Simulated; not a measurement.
```yaml
crystal:
  lattice:
    - [0.00000, 2.83321, 2.83321]
    - [2.83321, 0.00000, 2.83321]
    - [2.83321, 2.83321, 0.00000]
  atoms:
    - { symbol: Ga, position: [0.00000, 0.00000, 0.00000] }
    - { symbol: As, position: [0.25000, 0.25000, 0.25000] }
```

Levels: band masses from r2SCAN with spin-orbit coupling, rigid bands; dielectric response from PBEsol.

How strongly do carriers couple to polar optical modes here, and what mobility does that allow at 300 K?

electrons: mass 0.058 mₑ, α = 0.040, about 19700 cm²/(V·s) by the iterated Boltzmann equation for weak coupling; holes: mass 0.40 mₑ, α = 0.106, about 1070 cm²/(V·s) by the iterated Boltzmann equation for weak coupling (ε∞ 14.3, static ε 16.2, LO 35 meV).

Model: isotropic Fröhlich coupling of one parabolic band to one effective longitudinal optical (LO) phonon, from the dielectric constants and phonon modes at the zone centre, chosen so that α equals the sum over the polar modes. Acoustic, nonpolar, intervalley and impurity scattering are left out, and they lower the mobility further; with several valleys or bands the averaged mass is a rough stand-in. Semilocal functionals tend to overestimate ε∞, which makes α low and the mobility high.
